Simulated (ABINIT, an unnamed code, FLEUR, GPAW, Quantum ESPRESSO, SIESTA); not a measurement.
## NaPdO3 (Pm-3m, 5 atoms in the cell) computed with different codes at matched settings

Self-consistent single point, at a second geometry (lattice scaled by 0.98). First geometry:

```
NaPdO3
1.0
    4.01470     0.00000     0.00000
    0.00000     4.01470     0.00000
    0.00000     0.00000     4.01470
Na Pd O
1 1 3
Direct
  0.00000   0.00000   0.00000
  0.50000   0.50000   0.50000
  0.50000   0.50000   0.00000
  0.50000   0.00000   0.50000
  0.00000   0.50000   0.50000
```
Moments meant for the start (each program seeds them in its own way; μB, in the order of the atoms Na Pd O O O): 0.0 1.0 0.0 0.0 0.0.

Shared settings, as the unnamed code writes them: kpoints.mp_grid.grid = 9 9 9; scf.occupations.method = gaussian; scf.occupations.width = 0.136 eV. Potentials and cutoffs stand in the table.

```csv
code,model,ΔF from the first geometry (meV/atom),pressure (GPa),size of the net moment (μB/atom),cutoff
Quantum ESPRESSO,"PBEsol, GBRV 1.5 ultrasoft (PBESOL) pseudopotentials",-17.4,-0.37,0.38,40 Ry
SIESTA,"GGA PBEsol, numerical atomic orbitals DZP, PseudoDojo PBEsol standard norm-conserving potentials (rewritten from UPF to PSML)",-9.9,1.19,0.38,grid 300 Ry
GPAW,"PBEsol, GPAW PAW datasets PBEsol (made by gpaw-setup)",4.2,–,0.00,950 eV
ABINIT,"PBEsol, PAW (JTH v2.0 PBE PAW, files made for PBE)",-28.5,-3.61,0.38,816 eV
FLEUR,"PBEsol, all-electron FLAPW (FLEUR), scalar-relativistic valence",–,–,0.38,Kmax 4.7 1/bohr
unnamed code,"PBEsol, PAW files made with PBE",-26.0,-2.69,0.38,420 eV
```

For ABINIT (by 0.6 GPa) the energy change implies a higher mean pressure, against the two pressures, than for the other programs. Finite-basis (Pulay) stress can do this, but so can other inconsistencies between energy and stress; the cause was not tested here.

A dash marks a value that a program does not give, or that is left out as unsure.

GPAW ended without a net moment, while the other programs kept 0.38 μB/atom. Its ΔF therefore belongs to another magnetic state at this geometry, may mix two states between the geometries, and can't be read as a difference between codes or potentials.

On the unnamed code's run: the magnetic order is the one reached from the typed start; others were not searched systematically.

The spread over the programs that give each value: ΔF from the first geometry within 32.7 meV/atom (with GPAW's other magnetic state, which sets the upper end); pressure within 4.80 GPa; size of the net moment within 0.38 μB/atom.

SIESTA uses small atom-centred bases, whose incompleteness enters pressures, forces and empty levels differently from a plane-wave cutoff. FLEUR treats all electrons, but the usual bases taken here (sphere radii, linearisation, local orbitals, empty states) were not tested for convergence, so the values are no reference for the others. The unnamed code's pressure is given at a fixed set of plane waves, as the other plane-wave codes print theirs; with its correction for the finite basis it is -2.31 GPa (the shift of 0.38 GPa shows how far the cutoff is from converged). The pressure of GPAW is left out: its cutoff lies under the one at which its stress was checked. In the pressure, Quantum ESPRESSO (by 2.32) and SIESTA (by 3.89) lie more than 1 GPa from the median of the plane-wave programs.

The starting cell comes from a database of computed structures (which also holds hypothetical and non-ambient phases and stackings), without a prior relaxation at this level. Its lattice was rescaled by a random factor within 2.5 % of one. For this run, on top of that: lattice scaled by 0.98.

Keys are those of the unnamed code.
